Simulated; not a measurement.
Consider a 40-atom cell of (Ga,Bi)2O3 started in the beta-gallia structure, site fractions Ga 0.938, Bi 0.062, with a single Bi atom in the cell, space group P1 at the end. Its start:

```yaml
crystal:
  lattice:
    - [4.88121, -1.56814, 5.78516]
    - [6.29859, 4.69875, 0.00112]
    - [-1.42084, 6.26775, 5.78411]
  atoms:
    - { symbol: Ga, position: [0.83969, 0.84231, 0.84257] }
    - { symbol: Bi, position: [0.10954, 0.58224, 0.59186] }
    - { symbol: Ga, position: [0.59762, 0.08992, 0.08382] }
    - { symbol: Ga, position: [0.35717, 0.33365, 0.32459] }
    - { symbol: Ga, position: [0.90038, 0.41135, 0.40807] }
    - { symbol: Ga, position: [0.14662, 0.16109, 0.16518] }
    - { symbol: Ga, position: [0.64044, 0.66429, 0.66556] }
    - { symbol: Ga, position: [0.39759, 0.91781, 0.91596] }
    - { symbol: Ga, position: [0.03314, 0.78617, 0.16564] }
    - { symbol: Ga, position: [0.28597, 0.53673, 0.92970] }
    - { symbol: Ga, position: [0.78010, 0.03616, 0.41884] }
    - { symbol: Ga, position: [0.54698, 0.27671, 0.66818] }
    - { symbol: Ga, position: [0.71458, 0.46694, 0.07752] }
    - { symbol: Ga, position: [0.95832, 0.20724, 0.83449] }
    - { symbol: Ga, position: [0.48193, 0.72331, 0.31893] }
    - { symbol: Ga, position: [0.22056, 0.98312, 0.57838] }
    - { symbol: O, position: [0.00409, 0.00506, 0.74260] }
    - { symbol: O, position: [0.27816, 0.78444, 0.48061] }
    - { symbol: O, position: [0.74406, 0.26298, 0.99212] }
    - { symbol: O, position: [0.50457, 0.51252, 0.24406] }
    - { symbol: O, position: [0.75616, 0.23775, 0.50387] }
    - { symbol: O, position: [0.00062, 0.98186, 0.26304] }
    - { symbol: O, position: [0.48162, 0.49511, 0.74946] }
    - { symbol: O, position: [0.25379, 0.74254, 0.01162] }
    - { symbol: O, position: [0.09226, 0.55550, 0.32622] }
    - { symbol: O, position: [0.34027, 0.31330, 0.09743] }
    - { symbol: O, position: [0.81120, 0.83207, 0.60715] }
    - { symbol: O, position: [0.58863, 0.06732, 0.84995] }
    - { symbol: O, position: [0.66000, 0.68406, 0.90359] }
    - { symbol: O, position: [0.88946, 0.42373, 0.65849] }
    - { symbol: O, position: [0.41462, 0.93925, 0.14482] }
    - { symbol: O, position: [0.16063, 0.19080, 0.39866] }
    - { symbol: O, position: [0.42292, 0.89376, 0.69325] }
    - { symbol: O, position: [0.68577, 0.64634, 0.43152] }
    - { symbol: O, position: [0.16955, 0.14637, 0.93579] }
    - { symbol: O, position: [0.92279, 0.38587, 0.18449] }
    - { symbol: O, position: [0.35537, 0.30770, 0.55782] }
    - { symbol: O, position: [0.57635, 0.10255, 0.31023] }
    - { symbol: O, position: [0.05647, 0.60760, 0.85716] }
    - { symbol: O, position: [0.82003, 0.86248, 0.06677] }
```

Methods: PBE (plane waves to 420 eV, PAW); PBE with spin-orbit coupling (plane waves to 420 eV, PAW). Geometries and values that name no level are of the first. Values not marked SOC have no spin–orbit coupling. Its k-point mesh 3×3×3, Fermi–Dirac width 0.01 eV.

Task: Predict the alloy's volume, bond lengths and gap.

Result: 
| Quantity | Value |
|---|---|
| volume per atom | 11.41 Å³ |
| Ga–O bonds (within 1.22 times the sum of covalent radii) | 1.967 Å on average, from 1.838 to 2.171 (74) |
| Bi–O bonds (within 1.22 times the sum of covalent radii) | 2.332 Å on average, from 2.267 to 2.412 (6) |
| PBE gap over the mesh and a search of the zone | 1.56 eV |
| PBE+SOC gap over the mesh and listed points off it | 1.54 eV |
